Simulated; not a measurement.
The parent structure is Cs in the bcc (W type) structure (space group Im-3m, No. 229; a = 6.007 Å; relaxed with 0.1 eV smearing).

Level of theory: PBEsol (plane waves to 420 eV, PAW, spin-orbit coupling left out).

For the base:

```
Item        Value
--------  -------
Pressure  0.0 GPa
```

Modification: the cell is scaled by 1.0050 in all directions, atoms relaxed at fixed cell.

Question: Predict the new energy relative to the base.

Answer: The energy is nearly the same.

Question: Estimate the effect on the pressure.

Answer: The pressure falls slightly below zero, to about -0.03 GPa (compression positive): the stretched cell tends to contract, but only weakly, as Cs is very soft.

The cells carry an imposed strain or load. Stability against distortions was not tested. All final runs are without spin polarisation.

The program is a quantum-chemistry and plane-wave code.
